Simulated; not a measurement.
Functionals compared on F on the (100) surface of silicon (p(2x2) alternately buckled dimers; a constructed slab, bottom: monofluoride dimers), one in a cell of 60 Å², started at the site 'top Si #3', in the program (plane waves, PAW). The structure was relaxed with PBE; the other rows are single points on it, each with its references at the same level. Cutoff 420 eV (500 eV for r2SCAN).

Set-up: 37 atoms, 11.1 Å thick at the start with caps and adatoms under the adsorbate (thin: gaps and levels are the slab's own); mesh 3x3x1; 0.01 eV smearing; dipole correction on; 16 atoms held, the rest relaxed; held to the start's symmetry, so lower structures may exist; spin-polarised, ending with about 1.0 μB a cell; orders that need a larger cell were not tried, no spin-orbit, no U, no dispersion correction. At the end it is bonded to Si. In PBE it is, or lies within 0.03 eV of, the lowest of the starts that converged. These notes are the PBE run's. RPBE: The program's check for a lower electronic state was not made. r2SCAN: The program's check for a lower electronic state was not made. Adsorption energies are against ½ F2(g). A negative adsorption energy means that the adsorbate is more stable on the surface than in its reference.

```
functional  adsorption energy (eV)  magnetic moment of the cell (μB)
----------  ----------------------  --------------------------------
PBE                          -4.35                              1.00
RPBE                         -4.23                              1.00
r2SCAN                       -4.78                              1.00
```

The program is a first-principles code.
